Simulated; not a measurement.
**The (111) surface of rock-salt AgCl in its 1x1 cell (cut with top plane Ag, bottom plane Cl), relaxed from an ideal cut (the real face may reconstruct), with unlike faces, outermost plane spacing 1.62 Å in the ideal cut, from a spin-polarised start**

Computed with PBE (plane waves to 420 eV, PAW).

Model: 8-atom slab, Ag4Cl4, 11.3 Å thick at the start, 7x7x1 mesh, Fermi-Dirac 0.025 eV, dipole correction, all atoms relaxed; start symmetry kept, larger cells not searched; spin-polarised from one start with parallel moments (other orders not tried), no spin-orbit, no U. The slab shows no gap over 0.04 eV on its mesh. The starting moment vanished.

| Quantity | Result |
|---|---|
| surface energy (mean of two unlike faces) | 0.68 J/m² |
| surface energy before relaxation (mean of two unlike faces) | 1.00 J/m² |
| work function of the top face | 3.70 eV |
| energy released by relaxation | 0.55 eV |
| cost | about 5 core-minutes (a rough figure) |
